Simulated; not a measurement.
Starting structure for a constructed model of the (111) surface of fcc Ag, a pseudomorphic layer of In in the host's stacking (bottom of the slab: a bare face, its two planes held).

```
CELL_PARAMETERS angstrom
      2.93338     0.00000     0.00000
     -1.46669     2.54038     0.00000
      0.00000     0.00000    30.50000
ATOMIC_POSITIONS crystal
  Ag 0.33333 0.66667 0.26329
  Ag 0.66667 0.33333 0.34181
  Ag 0.00000 0.00000 0.42034
  Ag 0.33333 0.66667 0.49887
  Ag 0.66667 0.33333 0.57740
  Ag 0.00000 0.00000 0.65592
  In 0.33333 0.66667 0.73671
```

Method: PBE (plane waves to 420 eV, PAW).

Slab: 7 atoms, 14.4 Å thick at the start with caps and adatoms; k 15x15x1, smearing 0.1 eV, dipole-corrected; 2 atoms held, the rest relaxed; symmetry of the start imposed; no spin, no spin-orbit, no U. Held atoms (counted from 1): 1, 2.

Q: Which atoms move most when this structure relaxes, how far, and what energy is gained?

A: the energy falls by 0.030 eV. In PBE it is, or lies within 0.01 eV a 1x1 cell of, the lowest of the 2 structures of its composition computed so far; subsurface sites and larger cells were not tried. Moves over a fifth of the largest (Å, atoms counted from 1):

```tsv
atom	Δx	Δy	Δz
In7	0.00	0.00	0.20
Ag6	0.00	0.00	0.04
```

Path of the relaxation:

| step | E − E_final (eV) | largest force component (eV/Å) |
|---|---|---|
| 1 | 0.030 | 0.384 |
| 2 | 0.004 | 0.089 |
| 3 | 0.000 | 0.040 |
| 4 | 0.000 | 0.003 |
